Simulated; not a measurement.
The program is run on the (001) slab of CoSi2 (cut from a parent of space group no. 225; 12 atoms in the cell), and the run fails. The aim is a self-consistent single point with DFT, PBE, plane waves, PAW files.

Cell that was meant: a = 3.6715 Å, b = 5.1922 Å, c = 25.2975 Å, α = 90.00°, β = 90.00°, γ = 135.00°.

Part of the input:

Input:
```yaml
  pseudopotentials: { paw: { folder: ./paw }, kind: paw }
scf:
  occupations: { method: cold, width: 0.0147 Ry }
  max_iter: 4
output:
  forces: true
  eigenvalues: true
```

Output (repeated stretches shortened):

```
SCF iter   1: F=—  HF=-25600.564684 eV  |F-HF|=—  |Δ(HF+E_count)|=         —  Δρ=1.09e-1  dr2=7.66e1  ethr=3.10e-3  ⟨swp⟩=12.0  Hψ=5341  notcnv=0
all-band conjugate gradients solve this SCF's bands
preconditioner: auto → LDOS
SCF iter   2: F=—  HF=-25603.952936 eV  |F-HF|=—  |Δ(HF+E_count)|=    3.39e0  S|Δr|=    0.00e0  Δρ=2.46e-1  dr2=2.46e2  ethr=3.10e-3  ⟨swp⟩=23.3  Hψ=12281  notcnv=0  recentre
SCF iter   3: F=—  HF=-25594.845389 eV  |F-HF|=—  |Δ(HF+E_count)|=    9.11e0  S|Δr|=    0.00e0  Δρ=6.73e-2  dr2=2.94e1  ethr=3.10e-3  ⟨swp⟩=16.4  Hψ=11526  notcnv=0
SCF iter   4: F=—  HF=-25592.435632 eV  |F-HF|=—  |Δ(HF+E_count)|=    2.41e0  S|Δr|=    0.00e0  Δρ=2.13e-2  dr2=2.07e0  ethr=3.10e-3  ⟨swp⟩=14.1  Hψ=8963  notcnv=0
Error: did not converge after 4 iterations: dr2 = 2.07e0 (threshold 1.00e-7), under the density mixer `msr1`, which `scf.mixing.algorithm: auto` chose by the deck's other keys (type `scf.mixing.algorithm: msr1` to keep it); raise `scf.max_iter`, which need not help a stalled SCF, or adjust the mixing (`scf.mixing`) or, under a smearing, its width (`scf.occupations.width`, in either direction: another width is another result); this SCF holds its density and magnetisation to the symmetry operations that it keeps, and cannot end on a state that breaks one of them: if the state sought breaks one, re-run with `crystal.symmetry.detect: false`, without `crystal.symmetry.time_reversal: [...]
```

Question: What is wrong, and how is it fixed?

Answer: The fault is an iteration limit that is too low. The loop is cut before its threshold is met, so whatever is printed at the end is not self-consistent. To fix it, raise the limit, or leave it to the default. The run ended unconverged after 4 iterations.

The sound input it was made from differs as follows (other fixes are possible):
```diff
-  max_iter: 4
```

With that input, the run converged in 15 iterations: free energy E − TS (on the zero of these files) -25592.3466 eV; Fermi level (on the code's own zero) 3.54 eV; pressure averaged over the cell with its vacuum 4.11 GPa; largest force (vector length) 0.818 eV/Å (DFT, PBE, plane waves, PAW files).

On the sound input: the starting cell comes from a database of computed structures (which also holds hypothetical and non-ambient phases and stackings), without a prior relaxation at this level. The slab is cut from that crystal, and its faces are unrelaxed. Its lattice was rescaled in the plane by a random factor within 2.5 % of one. Spin polarisation is off. The two faces of this cut differ, and no dipole correction was used.
